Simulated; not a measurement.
WS2: pressure series

The parent structure is WS2 in the 2H-MoS2 type structure (space group P6_3/mmc, No. 194; a = 3.1149 Å, c = 11.7733 Å; layered, stacked along the Cartesian z axis).

Cell and atoms are relaxed at each pressure.

Method: PBEsol-D3(BJ) (plane waves to 420 eV, PAW, no spin-orbit coupling), earlier PAW set.

```
variant            band gap  lattice parameter a  smallest direct gap
-----------------  --------  -------------------  -------------------
base                0.66 eV             311.5 pm              1.92 eV
pressure −2 GPa     0.81 eV             313.2 pm              1.88 eV
pressure −1 GPa     0.72 eV                  ___              1.90 eV
pressure 0.9 GPa    0.60 eV             310.8 pm              1.94 eV
pressure 2.1 GPa    0.54 eV             309.9 pm              1.97 eV
pressure 4.5 GPa        ___             308.2 pm              1.84 eV
pressure 9 GPa      0.26 eV             305.3 pm              1.59 eV
pressure 15 GPa     0.07 eV             302.0 pm              1.31 eV
pressure 22.5 GPa      zero                  ___                    –
pressure 30 GPa        zero             294.9 pm                    –
```

**Question.** Fill in the withheld entries from the trend.

**Answer.** 
- pressure −1 GPa, lattice parameter a: 312.3 pm
- pressure 4.5 GPa, band gap: 0.43 eV
- pressure 22.5 GPa, lattice parameter a: 298.2 pm

A case with no gap was solved on a k-mesh chosen for an insulator, which is coarse for it. With W present, leaving out spin-orbit coupling can change the band edges. Load acts through the strain it causes; cell and atoms are relaxed under it. Stability against distortions was not tested. Competing high-pressure phases were not computed. The final runs are not spin-polarised. The zero or small gap of WS2 under pressure 9 GPa, WS2 under pressure 15 GPa, WS2 under pressure 22.5 GPa and WS2 under pressure 30 GPa can change with the level of theory.

The program is a first-principles code.
